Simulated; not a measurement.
MgI2 on Bi2Se3 (MgI2 octahedral (1T); the planes next to the gap being Se below and I above; facing atoms over hollows or bridges; layers strained to one cell), space group P3m1.

```yaml
crystal:
  lattice:
    - [4.12556, 0.00000, 0.00000]
    - [-2.06278, 3.57284, 0.00000]
    - [0.00000, 0.00000, 31.90000]
  atoms:
    - { symbol: Se, position: [0.33333, 0.66667, 0.27535] }
    - { symbol: Bi, position: [0.66667, 0.33333, 0.32525] }
    - { symbol: Se, position: [0.00000, 0.00000, 0.38722] }
    - { symbol: Bi, position: [0.33333, 0.66667, 0.44919] }
    - { symbol: Se, position: [0.66667, 0.33333, 0.49911] }
    - { symbol: I, position: [0.33333, 0.66667, 0.62941] }
    - { symbol: Mg, position: [0.66667, 0.33333, 0.68274] }
    - { symbol: I, position: [0.00000, 0.00000, 0.73606] }
```

Computed with PBE (plane waves to 420 eV, PAW). Spin–orbit coupling is left out; with elements this heavy it can move edges by tenths of an eV. Its k-point mesh 9×9×1, Fermi–Dirac width 0.01 eV. A dipole correction is on. The atoms were relaxed in the fixed cell without a dispersion term, which leaves the two layers too far apart.

**Question.** List the levels next to the gap at Γ of this cell's own (folded) zone, from the top of the valence band (the table ends after a fixed count of bands, which can cut a degenerate set).

**Answer.** 
```
band  E − E_v (eV)
----  ------------
v4          -0.553
v3          -0.412
v2          -0.412
v1          -0.307
c1           1.009
c2           2.243
c3           2.243
c4           2.729
```
